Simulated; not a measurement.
The slab is Si(100) 2x1 dimer surface, one row of 4 dimers, 5 layers, bottom layer H-capped and fixed, every top atom capped by H; cell 7.7 x 15.3 Å; about 5 Å thick over the host's atoms, 24 atoms held; the lower dihydride is canted and the layers over it are shifted sideways by a few tenths of an Å, alike in all states. Method: PBE-D3(BJ) (plane waves to 420 eV, PAW). Sampling: 2x1x1 k points. The slab states were run without spin polarisation. A thicker slab, a larger cell or a denser mesh can move such energies by a tenth of an eV or more. All energies are electronic energies at 0 K, without vibrations. Each state was relaxed from one prepared geometry.

End state of this step: HCl adds across Si-Si bond number 3 of a surface Si: Cl to it, H to its neighbour. Atoms near the product:

```csv
atom,x (Å),y (Å),z (Å)
H(31),4.619,4.399,9.014
Si(32),8.798,8.304,7.723
Si(34),5.332,9.274,10.608
Si(35),4.071,12.215,7.608
Si(38),4.733,10.340,6.373
H(60),5.792,9.862,9.336
H(61),7.665,8.286,8.702
H(62),1.131,12.150,9.021
H(63),4.632,12.209,9.000
Cl(p0),3.489,10.028,11.079
H(p1),2.405,8.300,8.509
Cl(q0),5.184,7.243,10.416
H(q1),4.689,7.443,7.310
Cl(r0),6.674,9.732,12.080
H(r1),4.730,9.204,7.338
```

### Question
What energy does it take to move SiHCl3 into the gas, one a cell, with the surface relaxed behind it, and what are its closest contacts before it leaves?

### Answer
0.38 eV. Its closest contacts to the rest of the cell: H(60)...H(r1) 2.36 Å, H(60)...H(61) 2.53 Å, H(60)...H(63) 2.64 Å.
